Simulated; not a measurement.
## Response to strain in CuRhO2

The parent structure is CuRhO$_{2}$ (space group R-3m, No. 166; a = 3.0712 Å, c = 16.9149 Å (hexagonal axes)). Axes: x lies along a and z along c of the hexagonal cell.

Strains are applied to the cell and any free atomic positions relax; under biaxial strain the out-of-plane vector relaxes too.

Levels (PAW): PBEsol (420 eV, scalar-relativistic without spin-orbit coupling); HSE06 (420 eV, spin-orbit coupling left out).

Band gaps by level, all at the geometries relaxed with PBEsol:

| case | PBEsol | HSE06 |
|---|---|---|
| base | 0.66 eV | 2.30 eV |
| biaxial strain −1.08 %, plane normal [001], relaxed out of plane | 0.66 eV | 2.32 eV |
| biaxial strain −0.93 %, plane normal [001], relaxed out of plane | 0.66 eV | 2.32 eV |
| strain tensor (xx, yy, zz, yz, xz, xy) = (−0.07, −0.54, −1.94, −0.90, −0.71, +0.93) % | 0.69 eV | … |
| tensor shear ε_xy = +0.84 % | 0.66 eV | … |

Q: What belongs in the blanks?

A: 
- strain tensor (xx, yy, zz, yz, xz, xy) = (−0.07, −0.54, −1.94, −0.90, −0.71, +0.93) %, HSE06: 2.28 eV
- tensor shear ε_xy = +0.84 %, HSE06: 2.27 eV

Single points use the geometry relaxed with PBEsol. HSE06 was sampled on its mesh, a few special points and the semilocal edge points, so its gap is an upper bound. Stability against distortions was not tested. No Hubbard U is applied. All final runs are without spin polarisation.
